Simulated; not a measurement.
# A computed series for TiB2: response to strain

Consider TiB2 (space group P6/mmm, No. 191; a = 3.017 Å, c = 3.185 Å). Axes: x lies along a and z along c of the hexagonal cell.

Strains are applied to the cell and any free atomic positions relax.

All numbers come from plane-wave PAW DFT at the PBEsol level (unnamed code 420 eV), no spin-orbit coupling.

Candidates:
(a) isotropic strain +2.66 %
(b) uniaxial strain ε_yy = −2.79 %
(c) strain tensor (xx, yy, zz, yz, xz, xy) = (+2.08, −2.21, −1.47, +0.24, −1.03, −0.06) %
(d) uniaxial strain ε_yy = +0.44 %
(e) isotropic strain −1.32 %

Notes on the quantities. energy relative to the base: free energy F.

**Question.** Order them by energy relative to the base, lowest first.

**Answer.** (d) uniaxial strain ε_yy = +0.44 % (+0.3 meV/atom), (e) isotropic strain −1.32 % (+11 meV/atom), (b) uniaxial strain ε_yy = −2.79 % (+15 meV/atom), (c) strain tensor (xx, yy, zz, yz, xz, xy) = (+2.08, −2.21, −1.47, +0.24, −1.03, −0.06) % (+21 meV/atom), (a) isotropic strain +2.66 % (+41 meV/atom)

The mesh was chosen for an insulator and is coarse for the gapless case. Without a gap, meshes like the base's 13×13×10 leave anisotropic stresses uncertain by several tenths of a GPa, and small strain energies with them. Whether these cells are dynamically stable was not tested. The final runs are not spin-polarised.
